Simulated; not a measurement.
## Pressure series in PtSe2

Take PtSe2 in the CdI2 type structure (space group P-3m1, No. 164; layered) as the base.

```yaml
crystal:
  lattice:
    - [3.73914, 0.00000, 0.00000]
    - [-1.86957, 3.23819, 0.00000]
    - [0.00000, 0.00000, 4.62954]
  atoms:
    - { symbol: Pt, position: [0.00000, 0.00000, 0.00000] }
    - { symbol: Se, position: [0.33333, 0.66667, 0.27217] }
    - { symbol: Se, position: [0.66667, 0.33333, 0.72783] }
```

Cell and atoms are relaxed at each pressure.

Method: PBEsol-D3(BJ), scalar-relativistic without spin-orbit coupling.

Candidates:
(a) pressure 0.3 GPa
(b) pressure 10 GPa
(c) pressure 7.5 GPa
(d) pressure 5 GPa
(e) pressure 1.5 GPa

For the base:

- c/a ratio = 1.238

Problem. Order them by c/a ratio, lowest first.

Solution. (b) pressure 10 GPa (1.185), (c) pressure 7.5 GPa (1.195), (d) pressure 5 GPa (1.206), (e) pressure 1.5 GPa (1.227), (a) pressure 0.3 GPa (1.236)

Load acts through the strain it causes; cell and atoms are relaxed under it. No phonon test of stability was made. Competing high-pressure phases were not computed. The final runs are not spin-polarised.
